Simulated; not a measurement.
AlAs in the zinc blende type, held in plane at the (110) lattices named and relaxed along the normal. Left out are strains over 5 % and unequal in-plane strains.

Levels used, each named beside its values: PBE (plane waves to 420 eV, PAW); PBE with spin-orbit coupling (plane waves to 420 eV, PAW); HSE06 (plane waves to 420 eV, PAW); HSE06 with spin-orbit coupling (plane waves to 420 eV, PAW). Geometries and values that name no level are of the first. Values not marked SOC have no spin–orbit coupling. HSE06 ran on meshes of its own (5×4×5, 4×3×4); its edges and gaps are taken over the mesh and over extra points off it, mostly where PBE has its edges.

```csv
in-plane lattice of,in-plane strain (%),strain along the normal (%)
ZnS,-4.970,3.59
Si,-4.490,withheld
GaP,-3.870,2.69
GaAs -3 %,-2.680,1.81
GaAs -2 %,-1.670,1.08
BeTe,-1.130,0.69
InP,4.050,-1.87
HgS,4.610,-2.12
```

Fit y = a + b x to the rows shown by least squares, with x the second column and y the third, and predict the withheld row.

The fit gives a = 0.374 and b = -0.575, with a root-mean-square miss of 0.225 on the rows shown. At x = -4.490 it predicts 2.96; the run gives 3.21, a miss of -0.25.
